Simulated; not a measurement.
Start from P (space group Cmce, No. 64; a = 3.351 Å, b = 9.888 Å, c = 3.819 Å; layered, stacked along the Cartesian y axis; relaxed with 0.1 eV smearing). This is black phosphorus as this level relaxes it: c shrinks from 4.376 Å in the starting cell to 3.819 Å, and the bands overlap, so the cell is a metal, while real black phosphorus is a semiconductor. The results below belong to this contracted, metallic cell. Axes: x, y, z lie along a, b, c of the conventional cell.

Computed with PBEsol-D3(BJ), spin-orbit coupling left out, earlier PAW set.

For the base:

```
Property                        Result
-----------------------------  -------
Shortest interatomic distance  2.235 Å
```

It is then changed as follows: tensor shear ε_xy = +3.14 % (engineering shear γ = 0.0628), atoms relaxed at fixed cell.

**Question.** What happens to the stress?

**Answer.** The stress (xx, yy, zz, yz, xz, xy; compression positive) comes out as (-0.9, 0.9, -0.4, 0.0, 0.0, -0.9) GPa.

**Question.** What happens to the largest internal atomic displacement?

**Answer.** The largest internal atomic displacement is 0.079 Å.

**Question.** What happens to the energy relative to the base?

**Answer.** The energy increases by 3.5 meV/atom.

**Question.** Predict the new shortest interatomic distance.

**Answer.** The shortest interatomic distance grows by 0.004 Å, from 2.235 Å to 2.239 Å.

The cells carry an imposed strain or load. No phonon test of stability was made.
